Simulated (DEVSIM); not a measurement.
Device: Au/Ta2O5/n-In0.53Ga0.47As capacitor, at 300 K.

```
layer (left to right)        material  thickness (nm)  Nd (cm⁻³)
---------------------  --------------  --------------  ---------
1                               Ta2O5            28.0          -
2                      In0.53Ga0.47As            7100     6.4e15
```

Metal gate on the left, work function 5.1 eV. Fixed charge at the semiconductor interface 1.5e10 cm⁻² (in units of +e); no interface traps.

The device is made up for the run: typed textbook-type constants, with dimensions and the other settings drawn at random. Values at 300 K.

| parameter | Ta2O5 | In0.53Ga0.47As |
|---|---|---|
| gap (eV) | 4.4 | 0.74 |
| affinity (eV) | 3.3 | 4.51 |
| permittivity | 24 | 13.9 |
| Nc (cm⁻³) | - | 2.1e17 |
| Nv (cm⁻³) | - | 7.7e18 |

DEVSIM, 1D Poisson equation in equilibrium, Boltzmann statistics, complete ionisation; no quantum confinement or tunnelling. Metal contacts follow the ideal Schottky-Mott rule: no Fermi-level pinning, no interface dipoles.

The interface trap density was swept, all else fixed.

```
interface trap density (cm^-2 eV^-1)  flat-band voltage (V)  minimum of the low-frequency capacitance (μF/cm²)  threshold voltage (band bending 2φF) (V)
------------------------------------  ---------------------  -------------------------------------------------  ----------------------------------------
0                                                      0.50                                                  …                                     -0.01
1e10                                                   0.50                                             0.0432                                     -0.02
1e11                                                   0.51                                             0.0558                                     -0.02
3e11                                                   0.52                                             0.0822                                     -0.02
1e12                                                   0.59                                              0.161                                     -0.02
2e12                                                   0.68                                              0.246                                     -0.03
```

Task: Fill in the missing entries.

Result: 
- 0, minimum of the low-frequency capacitance (μF/cm²): 0.0418
